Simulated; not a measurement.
**A self-consistent single point of MnS (Fm-3m, 2 atoms in the cell) with the unnamed code**

Level of theory: PBE, harder PAW files (source: dft) (plane waves; the unnamed code).

The input file:

Unnamed-code input:
```yaml
# MnS
crystal:
  lattice:
    - [0.000000, 2.611800, 2.611800]
    - [2.611800, 0.000000, 2.611800]
    - [2.611800, 2.611800, 0.000000]
  atoms:
    - { symbol: Mn, position: [0.000000, 0.000000, 0.000000], spin: 4.0 }
    - { symbol: S, position: [0.500000, 0.500000, 0.500000] }
basis:
  ecutwfc: 720.0
kpoints:
  mp_grid:
    grid: [9, 9, 9]
hamiltonian:
  xc: pbe
  pseudopotentials:
    kind: paw
    source: dft
magnetization:
  spin_polarized: true
scf:
  occupations:
    method: cold
    width: 0.05
output:
  forces: true
  eigenvalues: true
  stress: true
```

Log, with long lists cut:

```
WARN dft: RAYON_NUM_THREADS=1 ignored (pool sized by the plan → 1); use --threads N
Pseudopotentials: kind: paw
Pseudopotential: Mn, paw, valence charge 15
Pseudopotential: S, paw, valence charge 6
Crystal: 2 atoms, lattice volume = 35.633 Å³
Basis set: ecut = 720 eV, 1471 PW (Γ), exchange–correlation on 80×80×80 points (8 copies of the dense FFT grid, shifted against one another)
Bands: 17, of which v1, the nominal top of the filled ones, is band 11 counted from 1 (10 counted from 0)
Symmetry: 48 space group operations
Space group: Fm-3m (ITA 225), of the structure as read, at distance tolerance 3.3e-5 Å
Magnetic group: BNS 225.116 (UNI 1618), of the structure as read, at distance tolerance 3.3e-5 Å
k-points: 35 of 729
Initial density: superposition of atomic densities (chi_scale 0.1, normalization cell, long waves kept (reshape's long-wave potential 0.00 eV rms))
Starting moments: Σ|m| = 4 μB on 1 of 2 sites
Initial wavefunctions: pseudopotential atomic-orbital guess
Eigensolver: davidson
Functional: x = pbe(κ = 0.804, μ = 0.2195149727645171), c = pbe(β = 0.06672455060314922)
SCF iter   1: F=—  HF=-4801.866680 eV  |F-HF|=—  |Δ(HF+E_count)|=         —  Δρ=7.67e-2 (↑7.67e-2 ↓1.64e-2)  dr2=2.23e0  dr2_m=4.71e-1  M=4.546 μB ∫|m|=4.546 μB  β_m=0.30  ethr=3.10e-3  ⟨swp⟩=6.4  Hψ=7349  notcnv=0
Mixer restart at iter 1: flushing history
all-band conjugate gradients solve this SCF's bands
preconditioner: auto → Kerker (q_TF=auto, 2.498 Å⁻¹)
spin=Collinear: Kerker preconditioning applied to the charge; magnetization (m = ρ↑ − ρ↓) channel mixes plain (no charge-response kernel on spin).
SCF iter   2: F=—  HF=-4801.853385 eV  |F-HF|=—  |Δ(HF+E_count)|=   1.33e-2  Δρ=4.16e-2 (↑4.16e-2 ↓1.40e-2)  dr2=5.62e-1  dr2_m=1.96e-1  M=4.617 μB ∫|m|=4.617 μB  β_m=0.45  ethr=3.10e-3  ⟨swp⟩=3.1  Hψ=2681  notcnv=0  defer=121
SCF iter   3: F=—  HF=-4801.830034 eV  |F-HF|=—  |Δ(HF+E_count)|=   2.34e-2  Δρ=1.24e-2 (↑1.24e-2 ↓7.80e-3)  dr2=5.11e-2  dr2_m=2.33e-2  M=4.693 μB ∫|m|=4.694 μB  β_m=0.63  ethr=2.68e-3  ⟨swp⟩=2.2  Hψ=1837  notcnv=0  defer=121
SCF iter   4: F=—  HF=-4801.813093 eV  |F-HF|=—  |Δ(HF+E_count)|=   1.69e-2  Δρ=2.16e-3 (↑2.16e-3 ↓1.75e-3)  dr2=5.40e-3  dr2_m=7.29e-5  M=4.734 μB ∫|m|=4.735 μB  β_m=0.82  ethr=2.43e-4  ⟨swp⟩=2.2  Hψ=1952  notcnv=0  defer=120
SCF iter   5: F=—  HF=-4801.816667 eV  |F-HF|=—  |Δ(HF+E_count)|=   3.57e-3  Δρ=4.64e-4 (↑4.06e-4 ↓4.64e-4)  dr2=3.25e-4  dr2_m=2.01e-6  M=4.733 μB ∫|m|=4.733 μB  β_m=0.91  ethr=2.57e-5  ⟨swp⟩=2.4  Hψ=1943  notcnv=0  defer=119
SCF iter   6: F=—  HF=-4801.816844 eV  |F-HF|=—  |Δ(HF+E_count)|=   1.77e-4  Δρ=2.97e-4 (↑1.72e-4 ↓2.97e-4)  dr2=7.51e-5  dr2_m=2.52e-6  M=4.730 μB ∫|m|=4.731 μB  β_m=0.95  ethr=1.55e-6  ⟨swp⟩=2.0  Hψ=1636  notcnv=0  defer=119
SCF iter   7: F=—  HF=-4801.816151 eV  |F-HF|=—  |Δ(HF+E_count)|=         —  Δρ=4.40e-4 (↑3.03e-4 ↓4.40e-4)  dr2=4.35e-5  dr2_m=3.81e-5  M=4.721 μB ∫|m|=4.722 μB  β_m=0.95  ethr=3.58e-7  ⟨swp⟩=1.6  Hψ=1379  notcnv=0  defer=119
Mixer restart at iter 7: flushing history
iteration 7: the input's own smearing fills from here on; a Gaussian of 0.05 eV has filled iterations ahead of it
SCF iter   8: F=—  HF=-4801.816164 eV  |F-HF|=—  |Δ(HF+E_count)|=   1.28e-5  S|Δr|=    0.00e0  Δρ=2.50e-4 (↑2.50e-4 ↓8.01e-5)  dr2=2.18e-5  dr2_m=3.25e-6  M=4.720 μB ∫|m|=4.721 μB  β_m=0.98  ethr=2.07e-7  ⟨swp⟩=2.8  Hψ=1808  notcnv=0  defer=119
SCF iter   9: F=—  HF=-4801.816168 eV  |F-HF|=—  |Δ(HF+E_count)|=   3.66e-6  S|Δr|=    0.00e0  Δρ=1.93e-4 (↑1.93e-4 ↓1.43e-4)  dr2=3.31e-5  dr2_m=5.46e-7  M=4.719 μB ∫|m|=4.720 μB  β_m=0.75  ethr=1.04e-7  ⟨swp⟩=2.0  Hψ=1813  notcnv=0  defer=119
SCF iter  10: F=—  HF=-4801.816158 eV  |F-HF|=—  |Δ(HF+E_count)|=   9.41e-6  S|Δr|=    0.00e0  Δρ=9.66e-6 (↑8.77e-6 ↓9.66e-6)  dr2=1.27e-7  dr2_m=1.71e-9  M=4.720 μB ∫|m|=4.720 μB  β_m=0.87  ethr=1.04e-7  ⟨swp⟩=2.2  Hψ=1778  notcnv=0  defer=119
SCF iter  11: F=-4801.816158 eV  HF=-4801.816158 eV  |F-HF|=9.54e-10  |Δ(HF+E_count)|=   7.42e-8  S|Δr|=    0.00e0  Δρ=2.99e-6 (↑2.99e-6 ↓2.04e-6)  dr2=4.59e-9  dr2_m=1.13e-9  M=4.720 μB ∫|m|=4.720 μB  ethr=4.76e-10  ⟨swp⟩=8.0  Hψ=5685  notcnv=0
SCF 1 converged in 11 iterations: F = -4801.816158 eV  dr2 = 4.59e-9
Stability not checked (fill_not_monotonic)
SCF converged after 11 iterations
Magnetization: 4.7195 μB (12.8598 up, 8.1402 down)
Absolute magnetization: 4.7196 μB (∫|ρ↑−ρ↓|, with the PAW one-centre terms)
Spin contamination: 0.0306 ħ² per cell (⟨S²⟩ above its minimum at these occupations)
Per-site moments (μB) at R_I (Å): [(4.222111852029673, 1.0773675000000003), (0.14722447604512628, 1.0773675000000003)]
Free energy (F): -4801.816158 eV
Harris-Foulkes:  -4801.816158 eV  (|F-HF|=9.54e-10)
Internal energy: -4801.816210 eV  (E = F + TS)
E sigma→0 (E₀):  -4801.816175 eV
Entropy (-TS):   0.000051 eV (0.026 meV/atom)
Fermi energy:    10.531374 eV
--- Per-component energies (eV) ---
  E_band       = -292.429848
  E_kinetic    = 657.041048
  E_local      = -2688.347255  (includes V_loc(G=0)·N_el)
  E_nonlocal   = 246.685130
  E_hartree    = 872.057928
  E_xc         = -226.427471
  E_vxc        = -276.439700  (∫ρ·V_xc dr)
  E_paw        = -1743.092117  (= ΣΔE_a)
  E_vpaw       = 24.516870  (= ΣTr[D̂ρ^β])
  E_aug_tail   = -0.000006  (compensation charges beyond the density's cutoff)
  E_ewald      = -1919.733467
  E_smearing   = 0.000051  (= −TS)
  E_closure    = -0.000000  (closes the sum)
  Σ components = -4801.816158   (vs F -4801.816158, Δ=0.00e0)
--- Forces (eV/Å), atoms counted from 1 ---
  atom   1  Mn    -0.00000000    -0.00000000     0.00000000
  atom   2  S     -0.00000000     0.00000000    -0.00000000
  max |Σ_I F_I| component: 3.09e-30 eV/Å
--- Stress (GPa, compression-positive) ---
       -3.435924       0.000000       0.000000
        0.000000      -3.435924       0.000000
        0.000000       0.000000      -3.435924
  P = ⅓ Tr σ = -3.4359 GPa (-34.359 kbar)
  The stress holds the Pulay correction. Without it, at fixed plane waves, as pw.x and ABINIT print it: P = -3.4560 GPa
--- Band table (eV; the first three rows and the last of 70) ---
  k-point 0 ↑: bands = ["-71.3553", "-40.1057", "-40.1057", "-40.1057", "-3.9806", "7.1912", "7.1912", "7.1912", "7.2910", "7.2910", "8.6813", "8.6813", "8.6813", "12.1881", "19.0405", "19.0405", "19.0405"]
  k-point 1 ↑: bands = ["-71.3553", "-40.1066", "-40.1059", "-40.1059", "-3.8580", "6.8872", "6.9307", "6.9307", "7.2611", "7.2611", "8.1824", "9.0859", "9.0859", "12.9641", "18.1156", "18.9594", "18.9594"]
  k-point 2 ↑: bands = ["-71.3552", "-40.1089", "-40.1062", "-40.1062", "-3.5184", "5.7465", "6.3904", "6.3904", "7.3997", "7.3997", "7.9167", "9.7956", "9.7956", "13.9728", "17.3641", "17.9659", "17.9659"]
  k-point 34 ↓: bands = ["-66.7259", "-35.5636", "-35.5624", "-35.5600", "-2.2202", "5.5232", "6.0586", "6.6203", "11.4040", "11.6766", "11.8318", "12.0982", "12.1848", "15.9871", "17.7358", "18.0655", "19.2666"]
```

The run converged in 11 iterations.

The starting cell comes from a database of published, mostly measured structures (it also holds non-ambient and calculated ones), without a prior relaxation at this level. With one magnetic atom in the cell only a parallel order is possible, while real rock-salt MnS orders antiferromagnetically at low temperature and is an insulator: the energy, moment, bands and pressure here are those of the ferromagnetic state, not of the ground state. With a pressure of about -3 GPa the cell is away from its equilibrium volume at this level. The unnamed code's pressure includes its estimate of the finite-basis (Pulay) stress.
